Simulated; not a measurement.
The reference is TiAl (space group P4/mmm, No. 123; a = 2.8243 Å, c = 4.0708 Å). Axes: x, y, z lie along a, b, c of the conventional cell.

Calculations: PBE/PAW, no spin-orbit coupling.

Base values:

The pressure comes out as 0.0 GPa and the shortest interatomic distance is 2.824 Å.

The change: strain tensor (xx, yy, zz, yz, xz, xy) = (−0.54, +2.85, +0.36, +0.86, +0.97, −1.29) %, atoms relaxed at fixed cell.

Task: Estimate the effect on the pressure.

Result: The pressure (mean of the normal stresses, compression positive) goes from zero to -2.7 GPa.

Task: What happens to the energy relative to the base?

Result: The energy increases by 13 meV/atom.

Task: What happens to the shortest interatomic distance?

Result: The shortest interatomic distance decreases by 0.015 Å, from 2.824 Å to 2.809 Å.

Without a gap, meshes like the base's 16×16×12 leave anisotropic stresses uncertain by several tenths of a GPa, and small strain energies with them. No phonon test of stability was made. All final runs are without spin polarisation.
